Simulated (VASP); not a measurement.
# NbN: transverse stress against strain

NbN (rock salt, Fm-3m, 10.783 Å³/atom and stress up to 0.13 GPa in the relaxed cell, cube axes along x, y and z) under a strain ε along a cube axis (axis z), the other axes held. PBE in VASP (plane waves, PAW), 600 eV, 18×18×18 Γ-centred mesh, Methfessel-Paxton smearing 0.10 eV; ions are relaxed, or left where forces stay under 0.02 eV/Å, within the symmetry of each cell. Stress is positive for a compressed cell.

Here s stands for strain and y for stress xx.

```
strain (%)  stress xx (GPa)
----------  ---------------
-1.50                  2.13
-1.00                  1.39
-0.50                  0.63
0.00                  -0.13
0.50                  -0.86
1.00                  -1.57
1.50                  -2.22
3.00                      ?
```

The 7 complete rows are fitted with a straight line, y against s. Means: s 0, y -0.090. About the means, the sum of products is -10.230 and the sum of squares of s is 7.0000; the slope is their ratio. Least squares gives y = -0.090 - 1.4614·s. Residuals (row less fit): 0.028, 0.019, -0.011, -0.040, -0.039, -0.019, 0.062; standard error 0.041 (degrees of freedom: 5). The slope gives the elastic constant C12 = about 150 GPa.

**Question.** Predict the withheld y at s = 3.00 from the fit, and compare with the calculation.

**Answer.** y = -0.090 - 1.4614 × 3.0 = -4.474 GPa. The calculation gives -4.09 GPa, 0.384 GPa above the prediction (6.2 % of the range of y in the table). The row lies outside the fitted rows, so this is an extrapolation. From the scatter of the fitted rows alone, a prediction at this place has a standard error of 0.065 GPa, so the miss is 5.9 times that.

A polynomial of degree 2 through the 12 other runs of the series gives -4.24 there. In a metal these values are sensitive to mesh and smearing; energies are taken to zero smearing, stresses follow the free energy. The runs aren't spin-polarised. NbN is here the cubic δ form, which competes with hexagonal ones. For NbN: vASP warned that the highest band is occupied, so more bands are needed. Rows are the converged runs of the series near zero and its far end, less any whose ions stayed unrelaxed beside relaxed ones; series whose fitted rows scatter by over a few per cent of the range, as at a crossing or softening among them, aren't shown in this form. Most that stay on the fit to the last digits aren't either.
